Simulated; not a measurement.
Here is the system:

End structure of the (10-11) surface of bulk 2H MoTe2 in its 1x1 cell (cut with top plane Te, bottom plane Te), relaxed from an ideal cut (the real face may reconstruct), outermost plane spacing 0.59 Å in the ideal cut (one of several cuts of this face), with 1 Mo a cell over the bulk's ratio, from a spin-polarised start:

```yaml
crystal:
  lattice:
    - [3.49649, 0.00000, 0.00000]
    - [-1.74824, 14.02616, 0.00000]
    - [0.00000, 0.00000, 27.00000]
  atoms:
    - { symbol: Te, position: [0.42229, 0.84433, 0.28997] }
    - { symbol: Mo, position: [0.87007, 0.73987, 0.33846] }
    - { symbol: Mo, position: [0.60735, 0.21456, 0.36362] }
    - { symbol: Te, position: [0.03454, 0.06894, 0.36038] }
    - { symbol: Te, position: [0.78692, 0.57373, 0.38311] }
    - { symbol: Te, position: [0.17376, 0.34743, 0.39453] }
    - { symbol: Te, position: [0.91707, 0.83408, 0.41929] }
    - { symbol: Mo, position: [0.34246, 0.68484, 0.43708] }
    - { symbol: Mo, position: [0.08865, 0.17731, 0.44937] }
    - { symbol: Te, position: [0.51831, 0.03659, 0.47415] }
    - { symbol: Te, position: [0.26422, 0.52843, 0.49621] }
    - { symbol: Te, position: [0.64257, 0.28514, 0.50379] }
    - { symbol: Te, position: [0.38848, 0.77698, 0.52585] }
    - { symbol: Mo, position: [0.81813, 0.63627, 0.55063] }
    - { symbol: Mo, position: [0.56433, 0.12873, 0.56292] }
    - { symbol: Te, position: [0.98972, 0.97949, 0.58071] }
    - { symbol: Te, position: [0.73302, 0.46615, 0.60547] }
    - { symbol: Te, position: [0.11987, 0.23985, 0.61689] }
    - { symbol: Te, position: [0.87225, 0.74463, 0.63962] }
    - { symbol: Mo, position: [0.29944, 0.59901, 0.63638] }
    - { symbol: Mo, position: [0.03672, 0.07370, 0.66154] }
    - { symbol: Te, position: [0.48450, 0.96924, 0.71003] }
```

Set-up: 22 atoms, Mo8Te14, 10.5 Å thick at the start; mesh 7x2x1; 0.025 eV smearing; dipole correction on; all atoms relaxed; held to the part of the start's symmetry that mesh and held atoms allow; spin-polarised from one start with parallel moments (other orders not tried), ending with about 2.6 μB a cell, a value that depends on the mesh; orders that need a larger cell were not tried, no spin-orbit, no U. The slab shows no gap over 0.04 eV on its mesh.

Q: What work function of the top face does PBE with D3(BJ) dispersion give?

A: 4.42 eV

Q: What ionisation potential (bulk valence edge below the top vacuum level) does PBE with D3(BJ) dispersion give?

A: 4.52 eV
